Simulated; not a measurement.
Base system: Rh in the diamond structure (space group Fd-3m, No. 227; a = 5.4359 Å; a hypothetical phase, not in the database extracts checked; relaxed with 0.1 eV smearing). Axes: x, y, z lie along the cube axes.

Level of theory: PBEsol/PAW, no spin-orbit coupling.

A first run, uniaxial strain ε_yy = −1.48 %, gives secant values C11 ≈ 140 GPa and C12 ≈ 160 GPa from its stress. A second run applies isotropic strain −1.71 %.

Question: What does linear elasticity predict for the bulk modulus −ΔP/(ΔV/V₀) in the second run, and what does the run give?

Answer: Linear elasticity: (C11 + 2 C12)/3 = 150 GPa. The run gives 170 GPa; any difference comes from nonlinear terms at these strains and numerical noise.

C11 below C12 points to an elastic instability against tetragonal shear: the cubic cell is held by symmetry. No phonon test of stability was made. The final runs are not spin-polarised. A magnetic state isn't ruled out.
